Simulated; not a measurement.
Take C in the diamond structure (space group Fd-3m, No. 227; a = 3.5716 Å) as the base. Axes: x, y, z lie along the cube axes.

Level of theory: PBE (PAW; 420 eV plane waves; no spin-orbit coupling).

One thing is altered: uniaxial strain ε_zz = +3.00 %, all other strain components held at zero, atoms relaxed at fixed cell.

Predict the stress tensor and what it implies for the stiffness.

Stress of the strained cell less that of the base (GPa, compression positive):
```
  -2.98    0.00    0.00
   0.00   -2.98    0.00
   0.00    0.00  -30.29
```

Then −Δσ_ii/ε with ε = 0.0300 gives secant stiffness values (nonlinear terms included at this strain): C33 ≈ 1010 GPa, C13 ≈ 99 GPa and C23 ≈ 99 GPa.

As a check, the harmonic strain energy −½ V₀ Δσ:ε is 16 meV/atom; the computed energy rise is 16 meV/atom.

No phonon test of stability was made.
